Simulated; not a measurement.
# Step by step: energy of one form of C over another

Consider the energy of one form of C over another. The value is E(A) − E(B), in meV per atom.

A: C (P4₃2₁2), 12 atoms in the cell; this is a structure built by hand that this text hasn't matched to a measured one.
```xyz
12
Lattice="3.7857 0.0000 0.0000 0.0000 3.7857 0.0000 0.0000 0.0000 4.6550" Properties=species:S:1:pos:R:3 pbc="T T T"
C      3.4990     0.2867     1.1637
C      1.6062     1.6062     0.0000
C      0.2867     3.4990     3.4912
C      2.1795     2.1795     2.3275
C      1.4357     3.1548     4.5015
C      2.5238     3.3286     3.3377
C      2.3500     0.6310     2.1740
C      1.2619     0.4571     1.0102
C      3.3286     2.5238     1.3172
C      0.6310     2.3500     2.4810
C      0.4571     1.2619     3.6447
C      3.1548     1.4357     0.1535
```

B: C (graphite, P6₃/mmc), 4 atoms in the cell. Conventional cell: a = 2.4650 Å, b = 2.4650 Å, c = 6.7419 Å, α = 90.00°, β = 90.00°, γ = 120.00°.

Setting: static, neutral cells (PAW) whose structures rest at the PBE+D3(BJ) level. The program runs with its default PAW set. Other levels take these structures. The lattices are those relaxed with PBE+D3(BJ), so at other levels the solids can be strained. A dispersion term (D3(BJ), or D4 for r2SCAN) was computed beside these levels and is taken off wherever the name lacks it. No phonons were computed, so the higher form may be unstable once its symmetry is let go.

Total energies of the cells in eV, at zero smearing width. They compare only within one column; the weights balance every element.

| cell | atoms | weight | PBE |
|---|---|---|---|
| A: C (P4₃2₁2) | 12 | +1 | -2999.02544 |
| B: C (graphite) | 4 | −3 | -1003.71719 |

PBE: (-2999.02544) − 3 × (-1003.71719) = 12.126 eV; dividing by 12 atoms gives 1011 meV/atom.

What follows from the PBE value: Against the thermal energy at 300 K, k_BT = 25.9 meV, the difference of 1010.5 meV per atom is 39 k_BT. To turn the order at 1000 K, where k_BT = 86.2 meV, the higher one would need 12 k_B per atom more entropy.
